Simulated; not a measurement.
## Hf: uniaxial strain ε_xx = +0.91 %

Take Hf in the hcp (Mg type) structure (space group P6_3/mmc, No. 194; a = 3.204 Å, c = 5.072 Å; relaxed with 0.1 eV smearing) as the base. Axes: x lies along a and z along c of the hexagonal cell.

One thing is altered: uniaxial strain ε_xx = +0.91 %, all other strain components held at zero, atoms relaxed at fixed cell.

The values are results of PBE/PAW, no spin-orbit coupling, earlier PAW set, not measurements. k-mesh 21×21×12 (Γ-centred); smearing 0.1 eV (Fermi–Dirac).

```tsv
quantity	base	changed	shift
volume per atom	22.55 Å³	22.75 Å³	+0.205 Å³
space group	P6_3/mmc (No. 194)	Cmcm (No. 63)	–
shortest interatomic distance	5.932 bohr	5.939 bohr	+0.007 bohr
energy relative to the base (free energy F)	0 meV/atom	+1.0 meV/atom	+1.0 meV/atom
pressure (mean of the normal stresses, compression positive)	0.0 GPa	-0.9 GPa	-0.9 GPa
band gap	zero	zero	–
stress (xx, yy, zz, yz, xz, xy; compression positive)	–	(-1.5, -0.7, -0.6, 0.0, 0.0, 0.0) GPa	–
```

Whether these cells are dynamically stable was not tested. The final runs are not spin-polarised.
